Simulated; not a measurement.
The reference is an 8-atom supercell of HfN in the rock salt structure (space group Fm-3m, No. 225; a = 4.5016 Å) at its relaxed geometry.

Method: PBEsol (PAW; 420 eV plane waves; no SOC).

Before the change:

The pressure comes out as 0.0 GPa.

It is then changed as follows: one Hf atom is removed, atoms relaxed at fixed cell, starting from a slightly rattled geometry.

How does this affect the pressure?

The pressure goes from zero to -13.2 GPa.

Predict the new largest displacement of a host atom from its site in the perfect cell.

The largest displacement of a host atom from its site in the perfect cell comes out as 0.00 Å. This follows from the small cell: every remaining atom lies midway between periodic images of the vacancy, so the pulls on it cancel, and the rattled atoms return to their sites. Around an isolated vacancy the neighbours are free to move.

The cell is small, so the values are those of an ordered compound at a high defect concentration; dilute-limit values will differ. The final runs are not spin-polarised. The defect cell is not spin-polarised.
